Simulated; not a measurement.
Starting structure for OH on the 1x1 (10-10) surface of wurtzite GaN (cut with top plane Ga + N), one in a 1x1 cell, started at the site 'bridge Ga-Ga-Ga-N-N-N (span 3.3 Å)'.

Host crystal: wurtzite GaN, with a band gap (PBE, scalar-relativistic without spin-orbit coupling).

```
CELL_PARAMETERS angstrom
      3.21848     0.00000     0.00000
      0.00000     5.24310     0.00000
      0.00000     0.00000    28.50000
ATOMIC_POSITIONS crystal
  Ga 0.50000 0.02811 0.34683
  N  0.50000 0.37330 0.33765
  Ga 0.00000 0.49269 0.36591
  N  0.00000 0.86834 0.36879
  Ga 0.00000 0.00004 0.43656
  N  0.00000 0.37432 0.43473
  Ga 0.50000 0.49484 0.46645
  N  0.50000 0.87236 0.46737
  Ga 0.50000 0.99484 0.53355
  N  0.50000 0.37236 0.53263
  Ga 0.00000 0.50004 0.56344
  N  0.00000 0.87432 0.56527
  Ga 0.00000 0.99269 0.63409
  N  0.00000 0.36834 0.63121
  Ga 0.50000 0.52811 0.65317
  N  0.50000 0.87330 0.66235
  O  0.00000 0.68051 0.68972
  H  0.17089 0.68051 0.71779
```

Computed with PBE (plane waves to 420 eV, PAW).

Set-up: 18 atoms, 9.3 Å thick at the start under the adsorbate (thin: gaps and levels are the slab's own); mesh 6x4x1; 0.01 eV smearing; dipole correction on; 8 atoms held, the rest relaxed; no symmetry held; spin-polarised, no spin-orbit, no U, no dispersion correction. Held atoms (counted from 1): 1, 2, 3, 4, 5, 6, 7, 8.

Task: Which atoms move most when this structure relaxes, how far, and what energy is gained?

Result: the energy falls by 4.14 eV. The run ends with a moment of 1.0 μB a cell. At the end it is bonded to Ga. In PBE it is, or lies within 0.03 eV of, the lowest of the starts that converged. Moves over a fifth of the largest (Å, atoms counted from 1):

```
atom    Δx     Δy    Δz
----  ----  -----  ----
H18   1.74  -1.82  0.60
O17   1.43  -1.77  0.94
```

Path of the relaxation:

| step | E − E_final (eV) |
|---|---|
| 1 | 4.144 |
| 4 | 1.016 |
| 7 | 0.435 |
| 10 | 0.324 |
| 14 | 0.171 |
| 17 | 0.064 |
| 20 | 0.002 |
| 23 | 0.000 |
